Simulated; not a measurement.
Related cells compared by their work function (top / bottom face where they differ).

Cell A: a slab of composition Lu3Si18H built on Si (diamond, Fd-3m) (111), with 12 atoms on that crystal's sites, 22 atoms, hexagonal cell of 3.87 Å (13.0 Å²), symmetry P3m1 within 0.02 Å, 30.8 Å thick under 16 Å of vacuum, in-plane vectors held at the crystal's; planes from bottom to top: H | Si × 12 | Lu | Si2 | Lu | Si2 | Lu | Si × 2; foreign atoms: H bound to 1 Si at 1.50 Å; Lu bound to 10 Si at 2.85–3.03 Å; Lu bound to 12 Si at 2.88–3.14 Å; Lu bound to 12 Si at 2.86–3.52 Å; spin state with PBE: run without spin, k-point mesh 9×9×1.
```
CELL_PARAMETERS angstrom
      3.86787     0.00000     0.00000
      1.93393     3.34967     0.00000
      0.00000     0.00000    46.47681
ATOMIC_POSITIONS crystal
  H  0.66667 0.66667 0.17361
  Si 0.66667 0.66667 0.20599
  Si 0.00000 0.00000 0.22237
  Si 0.00000 0.00000 0.27327
  Si 0.33333 0.33333 0.29027
  Si 0.33333 0.33333 0.34122
  Si 0.66667 0.66667 0.35820
  Si 0.66667 0.66667 0.40917
  Si 0.00000 0.00000 0.42614
  Si 0.00000 0.00000 0.47714
  Si 0.33333 0.33333 0.49393
  Si 0.33333 0.33333 0.54464
  Si 0.66667 0.66667 0.56467
  Lu 0.33333 0.33333 0.60815
  Si 0.66667 0.66667 0.65232
  Si 0.00000 0.00000 0.64618
  Lu 0.33333 0.33333 0.69185
  Si 0.66667 0.66667 0.73932
  Si 0.00000 0.00000 0.73104
  Lu 0.33333 0.33333 0.77784
  Si 0.66667 0.66667 0.83627
  Si 0.00000 0.00000 0.81860
```

Cell B: a slab of composition Lu9Si51H3 built on Si (diamond, Fd-3m) (111), with 38 atoms on that crystal's sites, 63 atoms, hexagonal cell of 6.70 Å (38.9 Å²), symmetry P1 within 0.02 Å, 30.2 Å thick under 16 Å of vacuum, in-plane vectors held at the crystal's; planes from bottom to top: H3 | Si3 × 12 | Lu3 | Si5 | Lu3 | Si5 | Lu3 | Si5; foreign atoms: three times H bound to 1 Si at 1.50 Å; Lu bound to 9 Si at 2.87–3.15 Å; Lu bound to 9 Si at 2.87–3.13 Å; Lu bound to 9 Si at 2.87–3.12 Å; Lu bound to 10 Si at 2.89–3.29 Å; Lu bound to 10 Si at 2.91–3.23 Å and others; spin state with PBE: run without spin, k-point mesh 4×4×1.
```xyz
63
Lattice="6.6993 0.0000 0.0000 3.3497 5.8018 0.0000 0.0000 0.0000 46.4768" Properties=species:S:1:pos:R:3 pbc="T T T"
H      4.4651     0.0005     8.1008
H      1.1154     1.9346     8.1006
H      4.4653     3.8683     8.1005
Si     4.4651     0.0005     9.6057
Si     1.1155     1.9345     9.6055
Si     4.4651     3.8684     9.6053
Si     3.3487     5.8023    10.3670
Si     3.3485     1.9346    10.3671
Si     6.6982     3.8684    10.3671
Si     3.3486     5.8023    12.7322
Si     3.3484     1.9344    12.7323
Si     6.6982     3.8683    12.7323
Si     2.2321     0.0004    13.5224
Si     5.5815     1.9342    13.5222
Si     2.2319     3.8685    13.5222
Si     2.2323     0.0005    15.8899
Si     5.5814     1.9339    15.8896
Si     2.2319     3.8687    15.8897
Si     4.4652     0.0003    16.6807
Si     1.1153     1.9345    16.6779
Si     4.4652     3.8683    16.6780
Si     4.4651     0.0002    19.0499
Si     1.1153     1.9344    19.0457
Si     4.4651     3.8681    19.0457
Si     3.3502     5.8021    19.8350
Si     3.3476     1.9355    19.8351
Si     6.6974     3.8669    19.8357
Si     3.3502     5.8014    22.2047
Si     3.3471     1.9349    22.2043
Si     6.6969     3.8659    22.2052
Si     2.2364    -0.0002    22.9815
Si     5.5785     1.9294    22.9806
Si     2.2294     3.8713    22.9806
Si     2.2510    -0.0025    25.3347
Si     5.5720     1.9141    25.3332
Si     2.2226     3.8844    25.3331
Si     4.4672    -0.0017    26.3149
Si     1.1141     1.9323    26.2210
Si     4.4645     3.8661    26.2224
Lu     2.1242     0.0044    28.2498
Lu     5.6380     2.0187    28.2502
Lu     2.2889     3.7864    28.2493
Si     2.9833     5.8046    30.1810
Si     1.1099     1.9261    30.2389
Si     3.5257     1.6407    30.1536
Si     4.4613     3.8761    30.2341
Si     6.8769     4.1724    30.1486
Lu     2.2518     0.0023    32.1710
Lu     5.5851     2.0211    32.1710
Lu     2.2275     3.7810    32.1609
Si     4.8360     0.0008    34.1461
Si     0.9425     1.6266    34.2115
Si     3.3615     1.9337    34.1607
Si     4.2869     4.1798    34.1899
Si     6.7042     3.8761    34.1516
Lu     2.3154     0.0161    36.1479
Lu     5.5585     1.9887    36.1413
Lu     2.1870     3.8014    36.1440
Si     4.4793    -0.0116    38.2600
Si     3.4494     5.9634    38.0542
Si     3.1564     1.9244    38.1387
Si     4.4603     3.8669    38.2649
Si     6.7943     3.6875    38.1356
```

Cell C: a slab of composition Y9Si51H3 built on Si (diamond, Fd-3m) (111), with 39 atoms on that crystal's sites, 63 atoms, hexagonal cell of 6.70 Å (38.9 Å²), symmetry P1 within 0.02 Å, 30.7 Å thick under 16 Å of vacuum, in-plane vectors held at the crystal's; planes from bottom to top: H3 | Si3 × 12 | Y3 | Si5 | Y3 | Si5 | Y3 | Si5; foreign atoms: three times H bound to 1 Si at 1.51 Å; Y bound to 9 Si at 2.93–3.21 Å; Y bound to 9 Si at 2.92–3.18 Å; Y bound to 9 Si at 2.92–3.17 Å; Y bound to 10 Si at 2.96–3.33 Å; Y bound to 10 Si at 2.97–3.26 Å and others; spin state with PBE: run without spin, k-point mesh 4×4×1.
```yaml
crystal:
  lattice:
    - [6.69934, 0.00000, 0.00000]
    - [3.34967, 5.80180, 0.00000]
    - [0.00000, 0.00000, 46.47681]
  atoms:
    - { symbol: H, position: [0.66656, 0.00014, 0.17168] }
    - { symbol: H, position: [0.99989, 0.33347, 0.17168] }
    - { symbol: H, position: [0.33323, 0.66681, 0.17168] }
    - { symbol: Si, position: [0.66656, 0.00014, 0.20406] }
    - { symbol: Si, position: [0.99989, 0.33347, 0.20406] }
    - { symbol: Si, position: [0.33323, 0.66680, 0.20406] }
    - { symbol: Si, position: [0.99990, 0.00014, 0.22045] }
    - { symbol: Si, position: [0.33322, 0.33347, 0.22045] }
    - { symbol: Si, position: [0.66656, 0.66681, 0.22045] }
    - { symbol: Si, position: [0.99988, 0.00015, 0.27134] }
    - { symbol: Si, position: [0.33323, 0.33347, 0.27134] }
    - { symbol: Si, position: [0.66656, 0.66682, 0.27134] }
    - { symbol: Si, position: [0.33323, 0.00015, 0.28834] }
    - { symbol: Si, position: [0.66655, 0.33348, 0.28834] }
    - { symbol: Si, position: [0.99988, 0.66682, 0.28834] }
    - { symbol: Si, position: [0.33327, 0.00015, 0.33928] }
    - { symbol: Si, position: [0.66655, 0.33344, 0.33928] }
    - { symbol: Si, position: [0.99985, 0.66686, 0.33928] }
    - { symbol: Si, position: [0.66657, 0.00016, 0.35630] }
    - { symbol: Si, position: [0.99988, 0.33349, 0.35626] }
    - { symbol: Si, position: [0.33322, 0.66682, 0.35626] }
    - { symbol: Si, position: [0.66659, 0.00015, 0.40727] }
    - { symbol: Si, position: [0.99987, 0.33350, 0.40721] }
    - { symbol: Si, position: [0.33323, 0.66681, 0.40721] }
    - { symbol: Si, position: [0.00007, 0.00016, 0.42421] }
    - { symbol: Si, position: [0.33306, 0.33364, 0.42421] }
    - { symbol: Si, position: [0.66654, 0.66668, 0.42421] }
    - { symbol: Si, position: [0.00015, 0.00007, 0.47521] }
    - { symbol: Si, position: [0.33299, 0.33363, 0.47520] }
    - { symbol: Si, position: [0.66655, 0.66652, 0.47521] }
    - { symbol: Si, position: [0.33381, 0.00010, 0.49196] }
    - { symbol: Si, position: [0.66651, 0.33287, 0.49194] }
    - { symbol: Si, position: [0.99934, 0.66727, 0.49194] }
    - { symbol: Si, position: [0.33563, 0.99986, 0.54260] }
    - { symbol: Si, position: [0.66667, 0.33068, 0.54258] }
    - { symbol: Si, position: [0.99749, 0.66912, 0.54258] }
    - { symbol: Si, position: [0.66683, 0.99990, 0.56324] }
    - { symbol: Si, position: [0.99981, 0.33315, 0.56161] }
    - { symbol: Si, position: [0.33315, 0.66662, 0.56163] }
    - { symbol: Y, position: [0.31898, 0.00065, 0.60725] }
    - { symbol: Y, position: [0.66690, 0.34647, 0.60724] }
    - { symbol: Y, position: [0.01335, 0.65397, 0.60725] }
    - { symbol: Si, position: [0.94661, 0.00058, 0.65060] }
    - { symbol: Si, position: [0.99969, 0.33199, 0.65160] }
    - { symbol: Si, position: [0.38193, 0.28564, 0.65004] }
    - { symbol: Si, position: [0.33141, 0.66876, 0.65151] }
    - { symbol: Si, position: [0.66707, 0.71613, 0.65005] }
    - { symbol: Y, position: [0.33561, 0.00027, 0.69533] }
    - { symbol: Y, position: [0.65946, 0.34768, 0.69537] }
    - { symbol: Y, position: [0.00646, 0.65234, 0.69517] }
    - { symbol: Si, position: [0.71846, 0.00074, 0.73952] }
    - { symbol: Si, position: [0.99989, 0.28424, 0.74093] }
    - { symbol: Si, position: [0.33432, 0.33320, 0.73996] }
    - { symbol: Si, position: [0.28507, 0.71528, 0.74038] }
    - { symbol: Si, position: [0.66739, 0.66790, 0.73984] }
    - { symbol: Y, position: [0.34353, 0.00321, 0.78437] }
    - { symbol: Y, position: [0.65760, 0.34443, 0.78429] }
    - { symbol: Y, position: [0.99937, 0.65771, 0.78422] }
    - { symbol: Si, position: [0.66971, 0.99616, 0.83195] }
    - { symbol: Si, position: [0.00089, 0.02556, 0.82733] }
    - { symbol: Si, position: [0.30703, 0.32960, 0.82899] }
    - { symbol: Si, position: [0.33209, 0.66487, 0.83234] }
    - { symbol: Si, position: [0.69453, 0.63548, 0.82905] }
```

Plane-wave PAW calculations with the program, its default PAW set, cutoff 420 eV, 500 eV for r2SCAN. The structures are at rest with PBE, within the held lattices; other levels are single points on them. Neutral cells; Fermi-Dirac smearing of at most 0.05 eV in the solids, energies taken to zero width. The lattices are those relaxed with PBE or held as stated, so at other levels the solids can be strained, which adds to the spread. Larger cells are relaxed from a start prepared with the learned potential CHGNet, on a coarser mesh till forces fall under 0.03 eV/Å, which some starts already meet. Cells are local rest points, mostly with their start's symmetry. Spin-orbit coupling is left out. No correction for cell size. A dispersion term ran beside these levels; it doesn't touch the electrons. Vacuum level less Fermi level; the slabs are metallic.

Q: Give the work function (top / bottom face where they differ) (eV) at the level PBE, cell by cell.

A: 
```json
[
 {"cell": "A", "PBE": "4.58 / 3.98"},
 {"cell": "B", "PBE": "4.92 / 4.08"},
 {"cell": "C", "PBE": "4.95 / 4.12"}
]
```

With PBE the top face's value is lowest for A and highest for C.

Q: Does the picture change with the functional?

A: 
| cell | r2SCAN |
|---|---|
| A | 4.71 / 3.93 |
| B | 5.00 / 4.04 |
| C | 5.04 / 4.11 |

With r2SCAN the top face's value is lowest for A and highest for C.
